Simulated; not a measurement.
Response to strain in Sc

Base system: Sc in the hcp (Mg type) structure (space group P6_3/mmc, No. 194).

```yaml
crystal:
  lattice:
    - [3.31943, 0.00000, 0.00000]
    - [-1.65971, 2.87471, 0.00000]
    - [0.00000, 0.00000, 5.16637]
  atoms:
    - { symbol: Sc, position: [0.33333, 0.66667, 0.75000] }
    - { symbol: Sc, position: [0.66667, 0.33333, 0.25000] }
```

Cartesian axes are those of the cell as printed.

Strains are applied to the cell and any free atomic positions relax; under biaxial strain the out-of-plane vector relaxes too.

Computed with Kohn–Sham DFT with the PBE functional, run with PAW and 420 eV plane waves, no spin-orbit coupling.

Notes on the quantities. pressure: mean of the normal stresses, compression positive.

```tsv
change	volume per atom	pressure	space group
base	24.65 Å³	0.0 GPa	P6_3/mmc (No. 194)
biaxial strain −2.30 %, plane normal [001], relaxed out of plane	23.85 Å³	2.0 GPa	P6_3/mmc (No. 194)
biaxial strain −2.29 %, plane normal [001], relaxed out of plane	23.86 Å³	2.0 GPa	P6_3/mmc (No. 194)
biaxial strain +0.68 %, plane normal [001], relaxed out of plane	24.89 Å³	-0.5 GPa	P6_3/mmc (No. 194)
isotropic strain −0.62 %	24.19 Å³	1.0 GPa	P6_3/mmc (No. 194)
isotropic strain +1.10 %	25.47 Å³	-1.7 GPa	P6_3/mmc (No. 194)
uniaxial strain ε_zz = −0.63 %	24.49 Å³	0.3 GPa	P6_3/mmc (No. 194)
uniaxial strain ε_zz = +2.20 %	25.19 Å³	-1.1 GPa	P6_3/mmc (No. 194)
uniaxial strain ε_zz = +4.76 %	25.82 Å³	-2.2 GPa	P6_3/mmc (No. 194)
tensor shear ε_xz = −0.65 %	24.65 Å³	0.0 GPa	C2/c (No. 15)
```

Without a gap, meshes like the base's 16×16×9 leave anisotropic stresses uncertain by several tenths of a GPa, and small strain energies with them. Whether these cells are dynamically stable was not tested. All final runs are without spin polarisation.
